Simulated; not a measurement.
Base system: CdTe in the rock salt structure (space group Fm-3m, No. 225; a model cell).

```
CELL_PARAMETERS angstrom
      0.00000     3.01114     3.01114
      3.01114     0.00000     3.01114
      3.01114     3.01114     0.00000
ATOMIC_POSITIONS crystal
  Cd 0.50000 0.50000 0.50000
  Te 0.00000 0.00000 0.00000
```

The values are results of PBE-D3(BJ) (PAW, without spin-orbit coupling), not measurements.

For the base:

| Item | Value |
|---|---|
| In-plane lattice parameter a | 4.258 Å |
| Shortest interatomic distance | 3.011 Å |

Perturbation: a free-standing slab of 2 layers (4 atoms, 2 a layer) is cut normal to the stacking axis, with 15 Å of vacuum and the in-plane cell relaxed.

Task: How does this affect the in-plane lattice parameter a?

Result: The in-plane lattice parameter a falls by 0.143 Å to 4.115 Å.

Task: What does the calculation give for the thickness between the outermost nuclei after the change?

Result: The thickness between the outermost nuclei is 3.67 Å.

Task: What happens to the excess energy per area of both faces?

Result: The excess energy per area of both faces (slab less bulk energy over the cell's area: twice a surface energy) is 0.69 J/m² (uncertain by up to 0.04 J/m²).

Task: Estimate the effect on the shortest interatomic distance.

Result: The shortest interatomic distance decreases by 0.080 Å (3.011 Å → 2.931 Å).

The excess energy carries the mismatch between the slab's and the bulk's meshes. No phonon test of stability was made. The base started in Pnma and relaxed to Fm-3m at this level. All final runs are without spin polarisation. This is not the structure that CdTe has at room temperature and ambient pressure.
